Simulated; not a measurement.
Cubic perovskite RbCaF3 (cubic form, which distorts at low temperature), treated with revPBE (PAW).

The input as run:

Input:
```yaml
crystal:
  lattice:
    - [4.5285044135, 0.0, 0.0]
    - [0.0, 4.5285044135, 0.0]
    - [0.0, 0.0, 4.5285044135]
  atoms:
    - { symbol: Rb, position: [0.0, 0.0, 0.0] }
    - { symbol: Ca, position: [0.5, 0.5, 0.5] }
    - { symbol: F, position: [0.5, 0.0, 0.5] }
    - { symbol: F, position: [0.0, 0.5, 0.5] }
    - { symbol: F, position: [0.5, 0.5, 0.0] }
basis:
  ecutwfc: 520
  ecutrho_ratio: 4
  xc_grid: 2
kpoints:
  mp_grid: { grid: [8, 8, 8] }
hamiltonian:
  xc: revpbe
  dispersion: none
  pseudopotentials: { kind: paw }
scf:
  occupations: { method: fermi_dirac, width: 0.01 }
  convergence: { dr2_threshold: 0.0000000005 }
output:
  forces: true
  stress: true
  eigenvalues: true
```

Output (set-up and result lines):

```
Crystal: 5 atoms, lattice volume = 92.868 Å³
Basis set: ecut = 520 eV, 2517 PW (Γ), exchange–correlation on 72×72×72 points (8 copies of the dense FFT grid, shifted against one another)
Bands: 25, of which v1, the nominal top of the filled ones, is band 20 counted from 1 (19 counted from 0)
Symmetry: 48 space group operations
Space group: Pm-3m (ITA 221), of the structure as read, at distance tolerance 4.5e-5 Å
k-points: 35 of 512
Functional: x = revpbe(κ = 1.245, μ = 0.2195149727645171), c = pbe(β = 0.06672455060314922)
SCF iter   1: F=—  HF=-7530.611798 eV  |F-HF|=—  |Δ(HF+E_count)|=         —  Δρ=4.26e-3  dr2=1.58e-2
SCF iter   2: F=—  HF=-7530.609850 eV  |F-HF|=—  |Δ(HF+E_count)|=   1.95e-3  Δρ=1.99e-3  dr2=1.44e-3
  ...
SCF iter   7: F=—  HF=-7530.609558 eV  |F-HF|=—  |Δ(HF+E_count)|=   2.99e-7  Δρ=2.13e-6  dr2=3.05e-9
SCF iter   8: F=-7530.609558 eV  HF=-7530.609558 eV  |F-HF|=5.18e-10  |Δ(HF+E_count)|=   3.19e-9  Δρ=5.41e-7  dr2=1.84e-10
SCF 1 converged in 8 iterations: F = -7530.609558 eV  dr2 = 1.84e-10
SCF converged after 8 iterations
Free energy (F): -7530.609558 eV
Internal energy: -7530.609558 eV  (E = F + TS)
E sigma→0 (E₀):  -7530.609558 eV
Fermi energy:    5.119406 eV
--- Forces (eV/Å), atoms counted from 1 ---
  atom   1  Rb    -0.00000000     0.00000000    -0.00000000
  atom   2  Ca     0.00000000     0.00000000     0.00000000
  atom   3  F     -0.00000000    -0.00000000     0.00000000
  atom   4  F      0.00000000    -0.00000000     0.00000000
  atom   5  F      0.00000000     0.00000000    -0.00000000
--- Stress (GPa, compression-positive) ---
        1.799156      -0.000000       0.000000
        0.000000       1.799156       0.000000
       -0.000000       0.000000       1.799156
  P = ⅓ Tr σ = 1.7992 GPa (17.992 kbar)
```

The cell is one volume of an energy–volume scan, off the minimum.

The PAW data were made under PBE.

Note: the volume lies 6 % above that of the published cell.

It cost around 5 core-seconds (rough) of CPU time.
